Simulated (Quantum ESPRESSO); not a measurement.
**Worked example: self-consistent single point of PdAu3 (Pm-3m, 4 atoms in the cell) in Quantum ESPRESSO**

Level of theory: PBEsol, GBRV 1.5 ultrasoft (PBESOL) pseudopotentials (plane waves; Quantum ESPRESSO 7.5).

Input:

```fortran
&CONTROL
   calculation = 'scf'
   prefix = 'pdau3'
   outdir = './tmp/'
   pseudo_dir = './'
   tprnfor = .true.
   tstress = .true.
/
&SYSTEM
   ibrav = 1
   A = 4.0710800000
   nat = 4
   ntyp = 2
   ecutwfc = 40
   ecutrho = 320
   occupations = 'smearing'
   smearing = 'gauss'
   degauss = 0.019992
/
&ELECTRONS
   conv_thr = 1e-10
   mixing_beta = 0.3
/
ATOMIC_SPECIES
Pd   106.4200  pd_pbesol_v1.4.uspp.F.UPF
Au   196.9666  au_pbesol_v1.uspp.F.UPF
ATOMIC_POSITIONS {bohr}
Pd    0.0000000000    0.0000000000    0.0000000000
Au    0.0000000000    3.8466131157    3.8466131157
Au    3.8466131157    0.0000000000    3.8466131157
Au    3.8466131157    3.8466131157    0.0000000000
K_POINTS {automatic}
11 11 11  0 0 0
```

Output (repeated stretches shortened):

```
     G-vector sticks info
     --------------------
     sticks:   dense  smooth     PW     G-vecs:    dense   smooth      PW
     Sum        1489     749    225                43819    15515    2553

     bravais-lattice index     =            1
     lattice parameter (alat)  =       7.6932  a.u.
     unit-cell volume          =     455.3292 (a.u.)^3
     number of atoms/cell      =            4
     number of atomic types    =            2
     number of electrons       =        49.00
     number of Kohn-Sham states=           30
     kinetic-energy cutoff     =      40.0000  Ry
     charge density cutoff     =     320.0000  Ry
     scf convergence threshold =      1.0E-10
     mixing beta               =       0.3000
     number of iterations used =            8  plain     mixing
     Exchange-correlation= SLA  PW   PSX  PSC
                           (   1   4  10   8   0   0   0)

     crystal axes: (cart. coord. in units of alat)
               a(1) = (   1.000000   0.000000   0.000000 )
               a(2) = (   0.000000   1.000000   0.000000 )
               a(3) = (   0.000000   0.000000   1.000000 )

     reciprocal axes: (cart. coord. in units 2 pi/alat)
               b(1) = (  1.000000  0.000000  0.000000 )
               b(2) = (  0.000000  1.000000  0.000000 )
               b(3) = (  0.000000  0.000000  1.000000 )

     ./pd_pbesol_v1.4.uspp.F.UPF
     Pseudo is Ultrasoft + core correction, Zval = 16.0
     Using radial grid of  887 points,  6 beta functions with:
     Q(r) pseudized with  8 coefficients,  rinner =    1.130   1.130   1.130
                                                       1.130   1.130

     ./au_pbesol_v1.uspp.F.UPF
     Pseudo is Ultrasoft + core correction, Zval = 11.0
     Using radial grid of  985 points,  7 beta functions with:
     Q(r) pseudized with  6 coefficients,  rinner =    1.900   1.900   1.900
                                                       1.900   1.900   1.900
                                                       1.900

     atomic species   valence    mass     pseudopotential
     Pd               16.00   106.42000     Pd( 1.00)
     Au               11.00   196.96660     Au( 1.00)

     48 Sym. Ops., with inversion, found

   Cartesian axes

     site n.     atom                  positions (alat units)
         1        Pd     tau(   1) = (   0.0000000   0.0000000   0.0000000  )
         2        Au     tau(   2) = (   0.0000000   0.5000000   0.5000000  )
         3        Au     tau(   3) = (   0.5000000   0.0000000   0.5000000  )
         4        Au     tau(   4) = (   0.5000000   0.5000000   0.0000000  )

     number of k points=    56  Gaussian smearing, width (Ry)=  0.0200
                       cart. coord. in units 2pi/alat
        k(    1) = (   0.0000000   0.0000000   0.0000000), wk =   0.0015026
        k(    2) = (   0.0000000   0.0000000   0.0909091), wk =   0.0090158
        k(    3) = (   0.0000000   0.0000000   0.1818182), wk =   0.0090158
   [... 53 lines left out ...]

     Dense  grid:    43819 G-vectors     FFT dimensions: (  45,  45,  45)

     Smooth grid:    15515 G-vectors     FFT dimensions: (  32,  32,  32)

     Initial potential from superposition of free atoms

     starting charge      48.4997, renormalised to      49.0000

     negative rho (up, down):  7.776E-02 0.000E+00

     Self-consistent Calculation

     iteration #  1     ecut=    40.00 Ry     beta= 0.30
     Davidson diagonalization with overlap
     ethr =  1.00E-02,  avg # of iterations =  2.3

     negative rho (up, down):  7.769E-02 0.000E+00

     total energy              =    -542.73313785 Ry
     estimated scf accuracy    <       1.01504707 Ry

     iteration #  2     ecut=    40.00 Ry     beta= 0.30
     Davidson diagonalization with overlap
     ethr =  2.07E-03,  avg # of iterations =  2.0

     negative rho (up, down):  7.846E-02 0.000E+00

     total energy              =    -542.85244432 Ry
     estimated scf accuracy    <       0.39213444 Ry

     iteration #  3     ecut=    40.00 Ry     beta= 0.30
     Davidson diagonalization with overlap
     ethr =  8.00E-04,  avg # of iterations =  2.0

     negative rho (up, down):  7.884E-02 0.000E+00

     total energy              =    -542.90760930 Ry
     estimated scf accuracy    <       0.03281463 Ry

   [... 7 blocks of this kind left out ...]

     iteration # 11     ecut=    40.00 Ry     beta= 0.30
     Davidson diagonalization with overlap
     ethr =  1.09E-11,  avg # of iterations =  2.4

     negative rho (up, down):  7.981E-02 0.000E+00

     total energy              =    -542.91119004 Ry
     estimated scf accuracy    <          4.5E-10 Ry

     iteration # 12     ecut=    40.00 Ry     beta= 0.30
     Davidson diagonalization with overlap
     ethr =  9.10E-13,  avg # of iterations =  2.7

     negative rho (up, down):  7.981E-02 0.000E+00

     End of self-consistent calculation

          k = 0.0000 0.0000 0.0000 (  1935 PWs)   bands (ev):

   -34.0222 -34.0222 -34.0222   6.3463   8.7917   9.1774   9.1774   9.2781
     9.2781   9.2781  11.4720  11.4720  11.4720  12.8321  12.8321  13.7470
    14.0843  14.0843  14.0843  14.5737  14.5737  15.0190  15.0190  15.0190
    17.0741  17.0741  17.0741  21.6224  21.6224  23.9663

          k = 0.0000 0.0000 0.0909 (  1939 PWs)   bands (ev):

   -34.0224 -34.0222 -34.0222   6.4408   8.8463   9.2112   9.2467   9.3095
     9.3299   9.3299  11.4266  11.5061  11.5061  12.7735  12.8465  13.6855
    13.8502  13.8502  14.0844  14.5002  14.5382  14.8204  14.8204  15.0183
    16.4649  17.4907  17.4907  21.5329  22.1223  24.1630

   [... 54 blocks of this kind left out ...]

     the Fermi energy is    15.3380 ev

!    total energy              =    -542.91119005 Ry
     estimated scf accuracy    <          5.1E-12 Ry
     smearing contrib. (-TS)   =      -0.00406216 Ry
     internal energy E=F+TS    =    -542.90712788 Ry

     The total energy is F=E-TS. E is the sum of the following terms:
     one-electron contribution =     -32.39649400 Ry
     hartree contribution      =      69.73557375 Ry
     xc contribution           =    -217.02531370 Ry
     ewald contribution        =    -363.22089393 Ry

     convergence has been achieved in  12 iterations

     negative rho (up, down):  7.981E-02 0.000E+00

     Forces acting on atoms (cartesian axes, Ry/au):

     atom    1 type  1   force =     0.00000000    0.00000000    0.00000000
   [... zero for the other atoms too ...]

     Total force =     0.000000     Total SCF correction =     0.000000

     negative rho (up, down):  7.981E-02 0.000E+00
          total   stress  (Ry/bohr**3)                   (kbar)     P=      -54.77
  -0.00037234   0.00000000   0.00000000          -54.77        0.00        0.00
   0.00000000  -0.00037234   0.00000000            0.00      -54.77        0.00
   0.00000000   0.00000000  -0.00037234            0.00        0.00      -54.77

   JOB DONE.
```

The run converged in 12 iterations.

The starting cell comes from a database of computed structures (which also holds hypothetical and non-ambient phases and stackings), without a prior relaxation at this level. Spin polarisation is off. With a pressure of about -5 GPa the cell is away from its equilibrium volume at this level.

Cost on one core of a shared machine: roughly 60 s.
